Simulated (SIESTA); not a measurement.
## A self-consistent single point of CsBr (P4mm, 2 atoms in the cell) with SIESTA

Level of theory: GGA PBE, numerical atomic orbitals DZP, PseudoDojo PBE standard norm-conserving potentials (rewritten from UPF to PSML) run with SIESTA.

The input file:

```
# files in the folder: Cs.psml Br.psml (PseudoDojo PBE standard)
SystemName  CsBr
SystemLabel csbr

NumberOfAtoms                2
NumberOfSpecies              2
%block ChemicalSpeciesLabel
  1 55 Cs
  2 35 Br
%endblock ChemicalSpeciesLabel
LatticeConstant              1.0 Ang
%block LatticeVectors
     4.268550000    0.000000000    0.000000000
     0.000000000    4.268550000    0.000000000
     0.000000000    0.000000000    4.268550000
%endblock LatticeVectors
AtomicCoordinatesFormat      Bohr
%block AtomicCoordinatesAndAtomicSpecies
     0.000000000    0.000000000    0.094489698  1
     4.033195225    4.033195225    4.033195225  2
%endblock AtomicCoordinatesAndAtomicSpecies

XC.functional                GGA
XC.authors                   PBE
PAO.BasisSize                DZP
PAO.EnergyShift              0.01 Ry
MeshCutoff                   400 Ry
%block kgrid.MonkhorstPack
    6   0   0  0.0
    0   6   0  0.0
    0   0   6  0.0
%endblock kgrid.MonkhorstPack
OccupationFunction           FD
ElectronicTemperature        20.0 meV

MaxSCFIterations             150
SCF.Mixer.Method             Pulay
SCF.Mixer.Weight             0.1
SCF.Mixer.History            8
SCF.DM.Tolerance             1.0E-05
Diag.ParallelOverK           true
WriteForces                  true
Charge.Mulliken              end
```

Log, with long lists cut:

```
reinit: Reading from file input.fdf

reinit: System Name: CsBr
reinit: System Label: csbr

coor:   Atomic-coordinates input format  =     Cartesian coordinates
coor:                                            (in Bohr units)

siesta: Atomic coordinates (Bohr) and species
siesta:      0.00000   0.00000   0.09449  1        1
siesta:      4.03320   4.03320   4.03320  2        2

siesta: System type = bulk

initatomlists: Number of atoms, orbitals, and projectors:      2    22    36

siesta: ******************** Simulation parameters ****************************
redata: Spin configuration                          = none
redata: Time-Reversal Symmetry                      = T
redata: Number of Atomic Species                    =        2
redata: Mesh Cutoff                                 =   400.0000 Ry
redata: Net charge of the system                    =     0.0000 |e|
redata: Min. number of SCF Iter                     =        0
redata: Max. number of SCF Iter                     =      150
redata: SCF convergence failure will abort job
redata: SCF mix quantity                            = Hamiltonian
redata: Mix DM or H after convergence               =   F
redata: Recompute H after scf cycle                 =   F
redata: Mix DM in first SCF step                    =   T
redata: No kicks to SCF
redata: DM Mixing Weight for Kicks                  =     0.5000
redata: Require Harris convergence for SCF          =   F
redata: Harris energy tolerance for SCF             =     0.000100 eV
redata: Require DM convergence for SCF              =   T
redata: DM tolerance for SCF                        =     0.000010
redata: Require EDM convergence for SCF             =   F
redata: EDM tolerance for SCF                       =     0.001000 eV
redata: Require H convergence for SCF               =   T
redata: Hamiltonian tolerance for SCF               =     0.001000 eV
   [... lines left out ...]
diag: Parallel distribution                         =     1 x     1
diag: Used triangular part                          = Lower
diag: Absolute tolerance                            =  0.100E-15
diag: Orthogonalization factor                      =  0.100E-05
diag: Memory factor                                 =  1.0000

superc: Internal auxiliary supercell:     5 x     5 x     5  =     125
superc: Number of atoms, orbitals, and projectors:    250   2750   4500

                        Single-point calculation

superc: Internal auxiliary supercell:     5 x     5 x     5  =     125
superc: Number of atoms, orbitals, and projectors:    250   2750   4500

outcell: Unit cell vectors (Ang):
        4.268550    0.000000    0.000000
        0.000000    4.268550    0.000000
        0.000000    0.000000    4.268550

outcell: Cell vector modules (Ang)   :    4.268550    4.268550    4.268550
outcell: Cell angles (23,13,12) (deg):     90.0000     90.0000     90.0000
outcell: Cell volume (Ang**3)        :     77.7752
new_DM -- step:     1
Initializing Density Matrix...

Attempting to read DM from file... Failed...
DM filled with atomic data:

InitMesh: MESH = 54 x 54 x 54 = 157464
InitMesh: Mesh cutoff (required, used) =   400.000   442.312 Ry

stepf: Fermi-Dirac step function
        iscf     Eharris(eV)        E_KS(eV)     FreeEng(eV)     dDmax    Ef(eV) dHmax(eV)
   scf:    1    -1066.144144    -1065.873095    -1065.873095  0.383698 -3.526180  2.450486
   scf:    2    -1066.025780    -1065.950984    -1065.950984  0.014982 -3.765864  2.081686
   scf:    3    -1066.218157    -1066.116934    -1066.116934  0.062167 -4.900723  0.375441
   scf:    4    -1066.111391    -1066.116673    -1066.116673  0.043481 -5.350211  0.378172
   scf:    5    -1066.125017    -1066.121535    -1066.121535  0.021177 -5.226233  0.054651
   scf:    6    -1066.121734    -1066.121656    -1066.121656  0.006793 -5.189390  0.002433
   scf:    7    -1066.121656    -1066.121656    -1066.121656  0.000330 -5.190067  0.002754
   scf:    8    -1066.121657    -1066.121657    -1066.121657  0.000193 -5.188923  0.001705
mix: Pulay -- inversion failed, > SVD [rank/size] 4 / 7
   scf:    9    -1066.121657    -1066.121657    -1066.121657  0.000035 -5.188766  0.001454
   scf:   10    -1066.121657    -1066.121657    -1066.121657  0.000176 -5.187910  0.000058
mix: Pulay -- inversion failed, > SVD [rank/size] 4 / 7
   scf:   11    -1066.121657    -1066.121657    -1066.121657  0.000008 -5.187858  0.000002
SCF Convergence by DM+H criterion
max |DM_out - DM_in|         :     0.0000075613
max |H_out - H_in|      (eV) :     0.0000022950
SCF cycle converged after 11 iterations

Using DM_out to compute the final energy and forces

siesta: E_KS(eV) =            -1066.1217

siesta: E_KS - E_eggbox =     -1066.1217

siesta: Atomic forces (eV/Ang):
     1   -0.000000   -0.000000   -0.056555
     2   -0.000000   -0.000000    0.056353
   Tot   -0.000000   -0.000000   -0.000203
   Max    0.056555
   Res    0.032594    sqrt( Sum f_i^2 / 3N )
   Max    0.056555    constrained

Stress tensor Voigt[x,y,z,yz,xz,xy] (kbar):      -14.56      -14.56      -14.46       -0.00       -0.00       -0.00
(Free)E + p*V (eV/cell)    -1065.4165
Target enthalpy (eV/cell)    -1066.1217

siesta: Program's energy decomposition (eV):
siesta: Ebs     =      -211.311604
siesta: Eions   =      1648.478241
siesta: Ena     =       488.993073
siesta: Ekin    =       263.651268
siesta: Enl     =       149.147739
siesta: Eso     =         0.000000
siesta: Edftu   =         0.000000
siesta: DEna    =        10.680352
siesta: DUscf   =         0.381623
siesta: DUext   =         0.000000
siesta: Ex      =      -303.170019
siesta: Ec      =       -27.327452
siesta: Exc     =      -330.497471
siesta: Eharris =     -1066.121657
siesta: Etot    =     -1066.121657
siesta: FreeEng =     -1066.121657

siesta: Atomic forces (eV/Ang):
siesta:      1   -0.000000   -0.000000   -0.056555
siesta:      2   -0.000000   -0.000000    0.056353
siesta: ----------------------------------------
siesta:    Tot   -0.000000   -0.000000   -0.000203

siesta: Stress tensor (static) (eV/Ang**3):
siesta:    -0.009086   -0.000000   -0.000000
siesta:    -0.000000   -0.009086   -0.000000
siesta:    -0.000000   -0.000000   -0.009028

siesta: Cell volume =         77.775197 Ang**3

siesta: Pressure (static):
siesta:                Solid            Molecule  Units
siesta:           0.00009875          0.00009326  Ry/Bohr**3
siesta:           0.00906693          0.00856263  eV/Ang**3
siesta:          14.52682167         13.71884960  kBar

mulliken: Atomic and Orbital Populations:

Species: Cs
Atom  Qatom  Qorb
               5s      6s      6s      5py     5pz     5px     6py     6pz
               6px
   1  8.689   1.831   0.454  -0.060   1.947   1.947   1.947   0.207   0.207
              0.207

Species: Br
Atom  Qatom  Qorb
               4s      4s      4py     4pz     4px     4py     4pz     4px
               4Pdxy   4Pdyz   4Pdz2   4Pdxz   4Pdx2-y2
   2  7.311   1.798   0.050   1.926   1.926   1.926  -0.111  -0.111  -0.111
              0.004   0.004   0.002   0.004   0.002

mulliken: Qtot =       16.000

Mulliken Atomic Populations:
Atom #   charge [q] valence [e]  Species
     1     0.311035    8.688965  Cs
     2    -0.311035    7.311035  Br
 Total     0.000000
```

The run converged in 11 iterations.

The starting cell has typed, rounded lattice constants, without a prior relaxation at this level. Its lattice was rescaled by up to half a per cent. One atom was moved a little off its site on purpose. Values carry the incompleteness of an atom-centred basis.

Cost on one core of a shared machine: roughly 30 s.
